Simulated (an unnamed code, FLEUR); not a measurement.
A FLEUR input for a self-consistent single point of InSe (P-6m2, 8 atoms in the cell) (DFT, LDA (Perdew-Zunger), all-electron FLAPW (FLEUR), scalar-relativistic valence):

Input of the input generator:

```
InSe
&input film=f /
7.6483456751 -0.0000001019 0.0000000000
-3.8241727493 6.6236617025 0.0000000000
0.0000000000 0.0000000000 34.1134493853
1.0
1.0 1.0 1.0

8
49 -0.0000000833 0.0000000833 0.5773900000
49 -0.0000000833 0.0000000833 0.4226100000
49 0.3333332500 0.6666667500 0.9226100000
49 0.3333332500 0.6666667500 0.0773900000
34 0.6666665833 0.3333334167 0.8530000000
34 0.6666665833 0.3333334167 0.1470000000
34 0.3333332500 0.6666667500 0.6470200000
34 0.3333332500 0.6666667500 0.3529800000

&comp jspins=1 /
&exco xctyp='pz' /
&kpt div1=5 div2=5 div3=1 /
&end /
```

```xml
<?xml version="1.0" encoding="UTF-8" standalone="no"?>
<fleurInput fleurInputVersion="0.39">
   <comment>
      InSe                                                                                                
   </comment>
   <calculationSetup>
      <cutoffs Kmax="4.3" Gmax="17.2" GmaxXC="17.2" numbands="0"/>
      <scfLoop itmax="80" minDistance="0.00001" maxIterBroyd="25" imix="Anderson" alpha="0.05" precondParam="0.0" spinf="2.0"/>
      <coreElectrons ctail="T" frcor="F" kcrel="0" coretail_lmax="0"/>
      <xcFunctional name="pz" relativisticCorrections="F"/>
      <magnetism jspins="1"/>
      <soc l_soc="F" theta="0.0" phi="0.0" spav="F"/>
      <expertModes spex="0" secvar="F"/>
      <geometryOptimization l_f="T" forcealpha="1.0" forcemix="BFGS" epsdisp="0.00001" epsforce="0.00001"/>
      <ldaU l_linMix="F" mixParam="0.05" spinf="1.0"/>
   </calculationSetup>
   <cell>
      <bzIntegration valenceElectrons="116.0" mode="hist" fermiSmearingEnergy="0.00036749">
         <kPointListSelection listName="default-1"/>
         <!-- k-points included here -->
         <xi:include xmlns:xi="http://www.w3.org/2001/XInclude" href="kpts.xml"> </xi:include>
      </bzIntegration>
      <!-- symmetry operations included here -->
      <xi:include xmlns:xi="http://www.w3.org/2001/XInclude" href="sym.xml"> </xi:include>
      <bulkLattice scale="1.0">
         <bravaisMatrix>
            <row-1>    7.6483456750999999    -0.0000001019000000     0.0000000000000000</row-1>
            <row-2>   -3.8241727493000002     6.6236617024999997     0.0000000000000000</row-2>
            <row-3>    0.0000000000000000     0.0000000000000000    34.1134493853000009</row-3>
         </bravaisMatrix>
      </bulkLattice>
   </cell>
   <atomSpecies>
      <species name="Indium (In)" element="In" atomicNumber="49">
         <mtSphere radius="2.34" gridPoints="807" logIncrement="0.016"/>
         <atomicCutoffs lmax="10" lnonsphr="8"/>
         <electronConfig flipSpins="F">
            <coreConfig>(1s1/2) (2s1/2) (2p1/2) (2p3/2) (3s1/2) (3p1/2) (3p3/2) (4s1/2) (3d3/2) (3d5/2) (4p1/2) (4p3/2)</coreConfig>
            <valenceConfig>(5s1/2) (4d3/2) (4d5/2) (5p1/2) (5p3/2)</valenceConfig>
            <stateOccupation state="(5p1/2)" spinUp="0.1666666666667" spinDown="0.1666666666667"/>
            <stateOccupation state="(5p3/2)" spinUp="0.3333333333333" spinDown="0.3333333333333"/>
         </electronConfig>
         <energyParameters s="5" p="5" d="5" f="4"/>
         <lo type="SCLO" l="2" n="4" eDeriv="0"/>
      </species>
      <species name="Selenium (Se)" element="Se" atomicNumber="34">
         <mtSphere radius="2.34" gridPoints="807" logIncrement="0.015"/>
         <atomicCutoffs lmax="10" lnonsphr="8"/>
         <electronConfig flipSpins="F">
            <coreConfig>(1s1/2) (2s1/2) (2p1/2) (2p3/2) (3s1/2) (3p1/2) (3p3/2)</coreConfig>
            <valenceConfig>(4s1/2) (3d3/2) (3d5/2) (4p1/2) (4p3/2)</valenceConfig>
            <stateOccupation state="(4p1/2)" spinUp="0.6666666666667" spinDown="0.6666666666667"/>
            <stateOccupation state="(4p3/2)" spinUp="1.3333333333333" spinDown="1.3333333333333"/>
         </electronConfig>
         <energyParameters s="4" p="4" d="3" f="4"/>
      </species>
   </atomSpecies>
   <atomGroups>
      <atomGroup species="Indium (In)">
         <relPos label="                   1">.0000000000 .0000000000 -.4226100000</relPos>
         <relPos label="                   2">.0000000000 .0000000000 .4226100000</relPos>
         <force calculate="T" relaxXYZ="TTT"/>
      </atomGroup>
      <atomGroup species="Indium (In)">
         <relPos label="                   3">1.000/3.000 -1.000/3.000 -.0773900000</relPos>
         <relPos label="                   4">1.000/3.000 -1.000/3.000 .0773900000</relPos>
         <force calculate="T" relaxXYZ="TTT"/>
      </atomGroup>
      <atomGroup species="Selenium (Se)">
         <relPos label="                   5">-1.000/3.000 1.000/3.000 -.1470000000</relPos>
         <relPos label="                   6">-1.000/3.000 1.000/3.000 .1470000000</relPos>
         <force calculate="T" relaxXYZ="TTT"/>
      </atomGroup>
      <atomGroup species="Selenium (Se)">
         <relPos label="                   7">1.000/3.000 -1.000/3.000 -.3529800000</relPos>
         <relPos label="                   8">1.000/3.000 -1.000/3.000 .3529800000</relPos>
         <force calculate="T" relaxXYZ="TTT"/>
      </atomGroup>
   </atomGroups>
   <output dos="F" band="F" slice="F">
      <checks vchk="F" cdinf="F"/>
      <bandDOS minEnergy="-.5*Htr" maxEnergy="0.5*Htr" sigma="0.015" storeEVData="T"/>
      <vacuumDOS vacdos="F" integ="F" star="F" nstars="0" locx1="0.0" locy1="0.0" locx2="0.0" locy2="0.0" nstm="0" tworkf="0.0"/>
      <unfoldingBand unfoldBand="F" supercellX="1" supercellY="1" supercellZ="1"/>
      <plotting iplot="0" polar="F">
         <plot TwoD="T" vec1="  1.0  0.0  0.0" vec2="  0.0  1.0  0.0" vec3="  0.0  0.0  1.0" zero="  0.0  0.0  0.0" file="plot"/>
      </plotting>
      <chargeDensitySlicing numkpt="0" minEigenval="0.0" maxEigenval="0.0" nnne="0" pallst="F"/>
      <specialOutput eonly="F"/>
      <magneticCircularDichroism mcd="F" energyLo="-10.0" energyUp="0.0"/>
   </output>
  <!-- We include the file relax.xml here to enable relaxations (see documentation) -->
  <xi:include xmlns:xi="http://www.w3.org/2001/XInclude" href="relax.xml"> <xi:fallback/> </xi:include>
</fleurInput>
```

Q: Give the unnamed-code input for the same structure, mesh, smearing and functional.

A: One input that does it (others would too):

Unnamed-code input:
```yaml
# InSe
crystal:
  lattice:
    - [4.047330, 0.000000, 0.000000]
    - [-2.023665, 3.505091, 0.000000]
    - [0.000000, 0.000000, 18.052060]
  atoms:
    - { symbol: In, position_ang: [0.000000, 0.000000, 10.423079] }
    - { symbol: In, position_ang: [0.000000, 0.000000, 7.628981] }
    - { symbol: In, position_ang: [-0.000002, 2.336729, 16.655011] }
    - { symbol: In, position_ang: [-0.000002, 2.336729, 1.397049] }
    - { symbol: Se, position_ang: [2.023667, 1.168362, 15.398407] }
    - { symbol: Se, position_ang: [2.023667, 1.168362, 2.653653] }
    - { symbol: Se, position_ang: [-0.000002, 2.336729, 11.680044] }
    - { symbol: Se, position_ang: [-0.000002, 2.336729, 6.372016] }
basis:
  ecutwfc: 420.0 eV
kpoints:
  mp_grid:
    grid: [5, 5, 1]
hamiltonian:
  xc: lda
  pseudopotentials:
    paw: { folder: ./paw }
    kind: paw
scf:
  occupations:
    method: fermi_dirac
    width: 0.01 eV
output:
  forces: true
  eigenvalues: true
  stress: true
```

Basis, cutoffs, solver keys and any potentials are the target program's own. This input uses DFT, LDA (PW92), plane waves, PAW files made with PBE. LDA parametrisations can differ slightly between programs.

The starting cell comes from a database of computed structures (which also holds hypothetical and non-ambient phases and stackings), without a prior relaxation at this level.
